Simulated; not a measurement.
## K, thickness series

Base system: K in the bcc (W type) structure (space group Im-3m, No. 229; a = 5.3441 Å). Axes: x, y, z lie along the cube axes.

Free-standing slabs (1 atom(s) a layer) normal to [110] with 15 Å of vacuum; in-plane cell held at bulk.

Calculations: Kohn–Sham DFT with the r2SCAN functional, run with PAW and 500 eV plane waves, without spin-orbit coupling.

Notes on the quantities. excess energy per area of both faces: slab less bulk energy over the cell's area: twice a surface energy; uncertain by up to 0.06 J/m²; layer's space group: with vacuum.

```tsv
variant	excess energy per area of both faces	layer's space group	thickness between the outermost nuclei
1 layer	–	Cmmm (No. 65)	–
2 layers	0.23 J/m²	Cmme (No. 67)	3.65 Å
3 layers	0.23 J/m²	Cmmm (No. 65)	7.45 Å
4 layers	[?]	Cmme (No. 67)	11.23 Å
5 layers	0.22 J/m²	Cmmm (No. 65)	14.99 Å
6 layers	0.23 J/m²	Cmme (No. 67)	18.80 Å
7 layers	0.22 J/m²	Cmmm (No. 65)	22.54 Å
```

**Question.** What belongs in the blanks?

**Answer.** 
- 4 layers, excess energy per area of both faces: 0.24 J/m²

Slab and bulk use different k-meshes, which limits the precision of the excess energy. Stability against distortions was not tested.
